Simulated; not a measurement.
```xyz
8
Lattice="3.1131 0.0000 0.0000 0.0000 4.4025 0.0000 0.0000 0.0000 19.6696" Properties=species:S:1:pos:R:3 pbc="T T T"
N      2.3348     2.1247     7.5130
Al     0.7783     1.2548     7.7145
N      3.8913     4.3532     9.0515
Al     2.3348     3.2735     8.9904
N      5.4479     6.5545    10.6181
Al     3.8913     5.4748    10.6792
N      7.0044     8.7285    12.1566
Al     5.4479     7.8586    11.9551
```

No spin polarisation.

Calculations: PBE, PAW, 420 eV (no spin-orbit coupling), earlier PAW set. Settings: 11×8×1 k-points, 0.05 eV Fermi–Dirac smearing. The cell is a slab with vacuum along z.

Task: Estimate the layer's space group (with vacuum).

Result: Pmn2_1 (No. 31).

Task: Predict the band gap.

Result: 2.45 eV.

Task: What gap character does the calculation give?

Result: Indirect, k = (0.364, -1/2, 0) in the run's primitive reciprocal basis → Γ.

Whether these cells are dynamically stable was not tested. The cell was made from AlN in the zinc blende structure (space group F-43m, No. 216) by this change: a free-standing slab of 4 layers (8 atoms, 2 a layer) is cut normal to [110], with 15 Å of vacuum and the in-plane cell held at bulk. This is not the structure that AlN has at room temperature and ambient pressure.
